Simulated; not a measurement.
Start from MoSe2 in the 2H-MoS2 type structure (space group P6_3/mmc, No. 194; a = 3.277 Å, c = 12.731 Å; layered, stacked along the Cartesian z axis). Axes: x lies along a and z along c of the hexagonal cell.

The values are results of PBE-D3(BJ), PAW, 420 eV (scalar-relativistic without spin-orbit coupling), earlier PAW set, not measurements.

Before the change:

```
Item                                   Value
---------------------  ---------------------
Valence-band top at Γ  0.00, -0.68, -1.19 eV
```

The change: strain tensor (xx, yy, zz, yz, xz, xy) = (+1.04, +0.63, +0.43, −1.22, +0.21, −0.57) %, atoms relaxed at fixed cell.

### Question
Estimate the effect on the stress.

### Answer
The stress (xx, yy, zz, yz, xz, xy; compression positive) is (-2.10, -1.57, -0.38, 0.45, -0.09, 0.77) GPa.

### Question
What happens to the valence-band top at Γ?

### Answer
The valence-band top at Γ (three highest levels, from the VBM) changes from 0.00, -0.68, -1.19 eV to 0.00, -0.70, -1.11 eV.

### Question
Predict the new largest internal atomic displacement.

### Answer
The largest internal atomic displacement comes out as 0.054 Å.

The levels and masses belong to the bands next to the band gap. Whether these cells are dynamically stable was not tested.
